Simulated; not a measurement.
A periodic model of amorphous Si24O46F4:

```yaml
crystal:
  lattice:
    - [10.52069, 0.00000, 0.00000]
    - [0.00000, 10.52069, 0.00000]
    - [0.00000, 0.00000, 10.52069]
  atoms:
    - { symbol: Si, position: [0.90390, 0.82451, 0.21022] }
    - { symbol: Si, position: [0.84753, 0.47153, 0.79738] }
    - { symbol: Si, position: [0.83385, 0.84778, 0.93808] }
    - { symbol: Si, position: [0.42730, 0.01722, 0.89009] }
    - { symbol: Si, position: [0.07289, 0.59560, 0.25383] }
    - { symbol: Si, position: [0.96546, 0.08719, 0.92554] }
    - { symbol: Si, position: [0.23619, 0.77646, 0.34738] }
    - { symbol: Si, position: [0.27785, 0.37211, 0.69729] }
    - { symbol: Si, position: [0.23529, 0.70256, 0.05903] }
    - { symbol: Si, position: [0.18119, 0.90211, 0.83176] }
    - { symbol: Si, position: [0.59804, 0.77958, 0.82168] }
    - { symbol: Si, position: [0.69905, 0.97607, 0.32788] }
    - { symbol: Si, position: [0.75043, 0.24045, 0.64215] }
    - { symbol: Si, position: [0.62231, 0.23335, 0.25270] }
    - { symbol: Si, position: [0.03217, 0.09828, 0.19798] }
    - { symbol: Si, position: [0.41539, 0.54345, 0.88487] }
    - { symbol: Si, position: [0.33155, 0.08139, 0.14766] }
    - { symbol: Si, position: [0.83923, 0.73293, 0.68619] }
    - { symbol: Si, position: [0.43648, 0.96504, 0.40987] }
    - { symbol: Si, position: [0.07679, 0.31579, 0.78493] }
    - { symbol: Si, position: [0.05487, 0.87502, 0.56522] }
    - { symbol: Si, position: [0.47475, 0.22538, 0.51076] }
    - { symbol: Si, position: [0.48297, 0.27261, 0.00768] }
    - { symbol: Si, position: [0.85784, 0.20038, 0.39263] }
    - { symbol: O, position: [0.68790, 0.77268, 0.69266] }
    - { symbol: O, position: [0.36599, 0.22635, 0.10069] }
    - { symbol: O, position: [0.22765, 0.29350, 0.83007] }
    - { symbol: O, position: [0.39470, 0.02996, 0.27732] }
    - { symbol: O, position: [0.34843, 0.60611, 0.01158] }
    - { symbol: O, position: [0.86151, 0.26253, 0.53500] }
    - { symbol: O, position: [0.25684, 0.79378, 0.18945] }
    - { symbol: O, position: [0.80119, 0.05569, 0.41295] }
    - { symbol: O, position: [0.33142, 0.50702, 0.75625] }
    - { symbol: O, position: [0.90590, 0.78564, 0.81593] }
    - { symbol: O, position: [0.68948, 0.79398, 0.94607] }
    - { symbol: O, position: [0.37270, 0.31531, 0.58835] }
    - { symbol: O, position: [0.64222, 0.07958, 0.22591] }
    - { symbol: O, position: [0.83368, 0.00389, 0.92684] }
    - { symbol: O, position: [0.76541, 0.34959, 0.74990] }
    - { symbol: O, position: [0.60784, 0.24279, 0.58626] }
    - { symbol: O, position: [0.18256, 0.08742, 0.17883] }
    - { symbol: O, position: [0.36301, 0.82764, 0.42116] }
    - { symbol: O, position: [0.98868, 0.19038, 0.81117] }
    - { symbol: O, position: [0.12008, 0.60743, 0.10588] }
    - { symbol: O, position: [0.96051, 0.69926, 0.28112] }
    - { symbol: O, position: [0.38327, 0.98482, 0.03661] }
    - { symbol: O, position: [0.21108, 0.78520, 0.93002] }
    - { symbol: O, position: [0.19157, 0.62603, 0.35316] }
    - { symbol: O, position: [0.75750, 0.28551, 0.30845] }
    - { symbol: O, position: [0.98384, 0.95487, 0.22920] }
    - { symbol: O, position: [0.97354, 0.15547, 0.06504] }
    - { symbol: O, position: [0.50928, 0.26193, 0.36081] }
    - { symbol: O, position: [0.51612, 0.91031, 0.82254] }
    - { symbol: O, position: [0.59854, 0.29269, 0.11146] }
    - { symbol: O, position: [0.07506, 0.98133, 0.90922] }
    - { symbol: O, position: [0.12614, 0.85231, 0.42997] }
    - { symbol: O, position: [0.14109, 0.84644, 0.69155] }
    - { symbol: O, position: [0.92117, 0.79397, 0.56897] }
    - { symbol: O, position: [0.90785, 0.79305, 0.06031] }
    - { symbol: O, position: [0.99043, 0.43191, 0.84274] }
    - { symbol: O, position: [0.76044, 0.85172, 0.26057] }
    - { symbol: O, position: [0.12822, 0.36891, 0.64306] }
    - { symbol: O, position: [0.51662, 0.64875, 0.83233] }
    - { symbol: O, position: [0.85049, 0.57791, 0.68472] }
    - { symbol: O, position: [0.47381, 0.40792, 0.93403] }
    - { symbol: O, position: [0.99296, 0.18986, 0.31739] }
    - { symbol: O, position: [0.49630, 0.15855, 0.89795] }
    - { symbol: O, position: [0.41764, 0.07901, 0.51625] }
    - { symbol: O, position: [0.29699, 0.00317, 0.80605] }
    - { symbol: O, position: [0.58502, 0.92408, 0.41658] }
    - { symbol: F, position: [0.02192, 0.45728, 0.28026] }
    - { symbol: F, position: [0.02295, 0.02315, 0.56987] }
    - { symbol: F, position: [0.76464, 0.10307, 0.70273] }
    - { symbol: F, position: [0.77724, 0.52686, 0.91912] }
```

Methods: PBE, scalar-relativistic without spin-orbit coupling; r2SCAN, scalar-relativistic without spin-orbit coupling. Neutral PBE cell, which sets geometry, pressure and energy: sampling: a 2×2×2 Γ-centred mesh; Fermi-Dirac width 0.02 eV; no spin polarisation.

The cell was made by melting and quenching with the CHGNet potential and then relaxed with DFT. O and F atoms were pushed apart during the dynamics, to hinder bonds among them. The hot cell started wider than the set density and was brought back towards it in steps. It is the lowest in DFT energy of 2 quenches. It is a model cell: composition and starting density were chosen by hand, and all elements were melted together. No dispersion term was used. The quench was far faster than any real one, so the model tends to hold more defects than a real film. One small periodic cell is one sample of the glass; other quenches scatter about these values. The volume was held where the preparation left it.

Question: Give the pressure, the energy against reference phases and the spacing of the highest filled and lowest empty levels.

Answer: 
| Property | Value |
|---|---|
| Pressure on a 2×2×2 Γ-centred mesh | 0.02 GPa |
| Largest force and stress component on that mesh (the relaxation ran on the zone centre alone) | 0.02 eV/Å and 2.5 GPa |
| Energy relative to alpha cristobalite + SiF4 (I-43m) (lowest mix at this level among the phases computed, not always the ambient ones) | 0.110 eV/atom |
| Level gap on a 2×2×2 Γ-centred mesh (PBE) | 5.19 eV |
| Level gap at the zone centre (PBE) | 5.20 eV |
| Level gap at the zone centre (r2SCAN) | 5.94 eV |
| Distance between the nearest levels spread over more than a fifth of the atoms or a third of the atoms of their main element (six at least) (PBE, zone centre) | 5.38 eV |

Question: At PBE and the zone centre, how localised are the states just below and above the Fermi level (participation number: the atoms over which a state spreads)?

Answer: The highest filled state is spread over 8.8 atoms' worth, largest on O69, with weights by element (charge in smoothed Voronoi cells) O 0.96, Si 0.03, F 0.00. The lowest empty state is spread over 63.2 atoms' worth, largest on O36, with weights by element (charge in smoothed Voronoi cells) O 0.66, Si 0.29, F 0.05.

At PBE the levels at the filled edge of the gap are localised (band-tail or defect states).

Neighbours within Si-Si 2.60 Å, Si-O 1.90 Å, Si-F 2.02 Å, O-O 1.58 Å, O-F 1.48 Å, F-F 1.37 Å count as bonded. Two cations that share two anions don't count as bonded, nor two that share one unless they lie closer than Si-Si 2.38 Å.
